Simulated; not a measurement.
End structure of H on the 1x1 (0001) surface of hexagonal WC (cut with top plane W), one in a 2x1 cell, started at the site 'bridge W-W (span 2.9 Å)':

Host crystal: hexagonal WC, a metal or without a clear band gap (PBE).

```yaml
crystal:
  lattice:
    - [5.84411, 0.00000, 0.00000]
    - [-1.46103, 2.53057, 0.00000]
    - [0.00000, 0.00000, 28.00000]
  atoms:
    - { symbol: W, position: [0.00000, 0.00000, 0.34912] }
    - { symbol: W, position: [0.50000, 0.00000, 0.34912] }
    - { symbol: C, position: [0.33333, 0.33333, 0.39763] }
    - { symbol: C, position: [0.83333, 0.33333, 0.39763] }
    - { symbol: W, position: [0.00000, 0.00000, 0.44911] }
    - { symbol: W, position: [0.50000, 0.00000, 0.44911] }
    - { symbol: C, position: [0.33364, 0.33364, 0.50012] }
    - { symbol: C, position: [0.83345, 0.33345, 0.50013] }
    - { symbol: W, position: [0.00040, 0.00040, 0.55091] }
    - { symbol: W, position: [0.50064, 0.00064, 0.55086] }
    - { symbol: C, position: [0.33301, 0.33301, 0.60179] }
    - { symbol: C, position: [0.83510, 0.33510, 0.60280] }
    - { symbol: W, position: [0.00715, 0.00715, 0.65079] }
    - { symbol: W, position: [0.49542, 0.99542, 0.65122] }
    - { symbol: H, position: [0.66779, 0.66779, 0.68697] }
```

Slab: 15 atoms, 8.4 Å thick at the start under the adsorbate (thin: gaps and levels are the slab's own); k 6x12x1, smearing 0.1 eV, dipole-corrected; 6 atoms held, the rest relaxed; held to the start's symmetry, so lower structures may exist; no spin, no spin-orbit, no U, no dispersion correction. At the end it is bonded to 3 W. In PBE it is, or lies within 0.03 eV of, the lowest of the starts that converged.

A negative adsorption energy means that the adsorbate is more stable on the surface than in its reference.

**Question.** Give the change of the work function at the level PBE.

**Answer.** -0.56 eV

**Question.** Give the work function of the top face at the level PBE.

**Answer.** 4.34 eV

**Question.** Estimate the change of the step from the bottom to the top vacuum level, against the clean slab that PBE returns for this input.

**Answer.** -0.55 eV

**Question.** What adsorption energy against ½ H2(g) does PBE give?

**Answer.** -772 meV
